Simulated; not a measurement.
**How far PBE and r2SCAN part for Lu, pressure 7.5 GPa**

Start from Lu in the hcp (Mg type) structure (space group P6_3/mmc, No. 194; a = 3.507 Å, c = 5.462 Å).

(Cell as relaxed with PBE.)

Levels (PAW, earlier PAW set): PBE (420 eV, without spin-orbit coupling); r2SCAN (500 eV, without spin-orbit coupling).

Each level relaxes its own structure.

```csv
base,PBE,r2SCAN
volume per atom,29.09 Å³,28.99 Å³
lattice parameter a,3.507 Å,3.504 Å
band gap,zero,zero
```

It is then changed as follows: a hydrostatic pressure of 7.5 GPa.

```json
[
 {"quantity": "lattice parameter a", "PBE": "3.362 Å", "r2SCAN": "…"},
 {"quantity": "c/a ratio", "PBE": "1.554", "r2SCAN": "…"}
]
```

Question: Given the PBE results, estimate those of r2SCAN.

Answer: 
- lattice parameter a, r2SCAN: 3.365 Å
- c/a ratio, r2SCAN: 1.544

PBE's lattice parameter a lies 0.003 Å below r2SCAN's (0.1 %); PBE's c/a ratio lies 0.010 above r2SCAN's. Neither level is exact; r2SCAN is the comparison here, not a measurement.

Load acts through the strain it causes; cell and atoms are relaxed under it. No phonon test of stability was made. No other phases were tried under pressure.
